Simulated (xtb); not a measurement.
xtb 6.7.1, GFN2-xTB: F[C]1C(F)(F)CC(F)C1(F)F, charge +1, multiplicity 1, 14 atoms. The geometry is a generated start, not checked to be a minimum at this level.

```yaml
method: GFN2-xTB
"--acc": 1 (default)
"--etemp (K)": 300 (default)
detailed input (--input): "none: ANC optimiser, Lindh (1995) Hessian, microcycle=20, maxdispl=1.0, hlow=0.01 (default)"
basis_functions: 47
valence_electrons: 64
```

```xyz
14

F      0.8972     1.8425    -0.9055
C      0.5089     1.0369     0.0034
C      1.3719    -0.0352     0.4640
F      1.2373    -0.5132     1.6727
F      2.6248    -0.0332     0.0881
C      0.3870    -0.8074    -0.5936
C     -1.0869    -0.5938    -0.1306
F     -1.3664    -1.4089     0.8991
C     -1.0000     0.8986     0.3249
F     -1.7165     1.7183    -0.4386
F     -1.2835     1.1190     1.5971
H      0.5752    -0.6168    -1.6570
H      0.6896    -1.8586    -0.4073
H     -1.8387    -0.7480    -0.9169
```

Charge 1 and multiplicity 1 are set for this test and not shown to be the ground state.

The structure is relaxed from this start with --opt LEVEL for the levels crude, sloppy, loose, lax, normal, tight, vtight, extreme, once each. Up to the end of the extreme run atoms move by at most 0.057 Å along an axis.

### Question
Which level is enough to come within 1 meV of the tightest end point?

### Answer
normal: 8 cycles against 15, ending 0.059 meV above.

```json
[
 {"level": "crude", "cycles": "1", "energy above the extreme run (meV)": "1.8", "gradient norm (eV/Å)": "0.14"},
 {"level": "sloppy", "cycles": "1", "energy above the extreme run (meV)": "1.8", "gradient norm (eV/Å)": "0.14"},
 {"level": "loose", "cycles": "1", "energy above the extreme run (meV)": "1.8", "gradient norm (eV/Å)": "0.14"},
 {"level": "lax", "cycles": "2", "energy above the extreme run (meV)": "1.4", "gradient norm (eV/Å)": "0.085"},
 {"level": "normal", "cycles": "8", "energy above the extreme run (meV)": "0.059", "gradient norm (eV/Å)": "0.021"},
 {"level": "tight", "cycles": "9", "energy above the extreme run (meV)": "0.039", "gradient norm (eV/Å)": "0.012"},
 {"level": "vtight", "cycles": "14", "energy above the extreme run (meV)": "under 0.01", "gradient norm (eV/Å)": "0.0022"},
 {"level": "extreme", "cycles": "15", "energy above the extreme run (meV)": "—", "gradient norm (eV/Å)": "0.0012"}
]
```
